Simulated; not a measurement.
The cell is built on a prototype and need not be the phase stable at ambient conditions.

By r2SCAN, the system below comes out a metal.

```
LaH2
1.0
    3.96037     0.00000     0.00000
   -1.98018     3.42978     0.00000
    1.98018     1.14326     3.23359
La H
1 2
Direct
  0.00000   0.00000   0.00000
  0.50001   0.75000   0.74999
  0.49999   0.25000   0.25001
```

Space group of this cell: Fm-3m, fluorite. The cell was relaxed by PBE-D3(BJ); by r2SCAN its mean pressure is 2.4 GPa.

The current flows along the normal of the first two printed cell vectors. No spin-orbit coupling; the value is a mean over 0.1 eV about the Fermi level.

Task: Estimate the ballistic conductance per area that r2SCAN returns for this system.

Result: 0.46 × 10¹⁵ S/m² for both spins.
